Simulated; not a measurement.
```yaml
crystal:
  lattice:
    - [5.57390, 0.00000, 0.00000]
    - [0.00000, 5.24372, 0.00000]
    - [0.00000, 0.00000, 15.56593]
  atoms:
    - { symbol: Al, position: [0.99498, 0.00317, 0.99967] }
    - { symbol: N, position: [0.98754, 0.36764, 0.00164] }
    - { symbol: Al, position: [0.67169, 0.50317, 0.99967] }
    - { symbol: N, position: [0.67912, 0.86764, 0.00164] }
    - { symbol: Al, position: [0.50006, 0.99633, 0.09664] }
    - { symbol: N, position: [0.49433, 0.37191, 0.09573] }
    - { symbol: Al, position: [0.16660, 0.49633, 0.09664] }
    - { symbol: N, position: [0.17234, 0.87191, 0.09573] }
    - { symbol: Al, position: [0.99957, 0.99581, 0.19523] }
    - { symbol: N, position: [0.99602, 0.37215, 0.19585] }
    - { symbol: Al, position: [0.66710, 0.49581, 0.19523] }
    - { symbol: N, position: [0.67064, 0.87215, 0.19585] }
    - { symbol: Al, position: [0.49933, 0.99577, 0.29445] }
    - { symbol: N, position: [0.49608, 0.37196, 0.29404] }
    - { symbol: Al, position: [0.16733, 0.49577, 0.29445] }
    - { symbol: N, position: [0.17058, 0.87196, 0.29404] }
    - { symbol: Al, position: [0.99933, 0.99577, 0.39296] }
    - { symbol: N, position: [0.99608, 0.37196, 0.39337] }
    - { symbol: Al, position: [0.66733, 0.49577, 0.39296] }
    - { symbol: N, position: [0.67058, 0.87196, 0.39337] }
    - { symbol: Al, position: [0.49957, 0.99581, 0.49219] }
    - { symbol: N, position: [0.49602, 0.37215, 0.49156] }
    - { symbol: Al, position: [0.16710, 0.49581, 0.49219] }
    - { symbol: N, position: [0.17064, 0.87215, 0.49156] }
    - { symbol: Al, position: [0.00006, 0.99633, 0.59078] }
    - { symbol: N, position: [0.99433, 0.37191, 0.59169] }
    - { symbol: Al, position: [0.66660, 0.49633, 0.59078] }
    - { symbol: N, position: [0.67234, 0.87191, 0.59169] }
    - { symbol: Al, position: [0.49498, 0.00317, 0.68775] }
    - { symbol: N, position: [0.48754, 0.36764, 0.68578] }
    - { symbol: Al, position: [0.17169, 0.50317, 0.68775] }
    - { symbol: N, position: [0.17912, 0.86764, 0.68578] }
    - { symbol: Zn, position: [0.00722, 0.00313, 0.78686] }
    - { symbol: O, position: [0.01661, 0.40214, 0.78620] }
    - { symbol: Zn, position: [0.65945, 0.50313, 0.78686] }
    - { symbol: O, position: [0.65005, 0.90214, 0.78620] }
    - { symbol: Zn, position: [0.50722, 0.00313, 0.90056] }
    - { symbol: O, position: [0.51661, 0.40214, 0.90121] }
    - { symbol: Zn, position: [0.15945, 0.50313, 0.90056] }
    - { symbol: O, position: [0.15005, 0.90214, 0.90121] }
```

Computed with PBE (plane waves to 420 eV, PAW). Scalar-relativistic, without spin–orbit coupling; PBE gaps are too small against experiment. Its k-point mesh 4×5×2, Fermi–Dirac width 0.01 eV.

Task: This cell holds two materials in layers. Name them, and give its gap.

Result: A (11-20) superlattice of 8 layers of AlN and 2 of ZnO (both in the wurtzite type), in-plane lattice that of GaN; the cell holds Al16N16Zn4O4.
The strain of bulk AlN held on this lattice, in plane and along the normal is +2.81 and +4.50 %, then -1.68 %, the strain of bulk ZnO held on this lattice, in plane and along the normal comes out as -1.87 and -0.95 %, then +1.58 % and the PBE gap of the superlattice over the mesh and listed points off it is 2.64 eV.
